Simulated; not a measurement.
Structures of equal composition on the (111) surface of fcc Ag: a layer of Hf in place of the second plane; a layer of Hf in place of the third plane. The slabs share one bottom face, and each structure is named by its start. These are constructed structures in small cells; real faces may alloy, dewet or reconstruct in larger ones, and not all known structures of the face are among them. Slabs of about 12 Å, Fermi-Dirac smearing of 0.1 eV. Bottom of the slabs: a bare face, its two planes held. Relaxed from the named starts with such symmetry as they have, on meshes of like density; energies extrapolated to zero smearing; spin only where a row says so; no spin-orbit coupling, no U. Brackets mark spin-polarised runs, whose order is one that fits the cell.

Method: PBE (plane waves to 420 eV, PAW).

**Question.** Put the candidates in order of energy per 1x1 cell, lowest first, for PBE.

**Answer.** a layer of Hf in place of the third plane (0.000 eV), a layer of Hf in place of the second plane (0.066 eV)
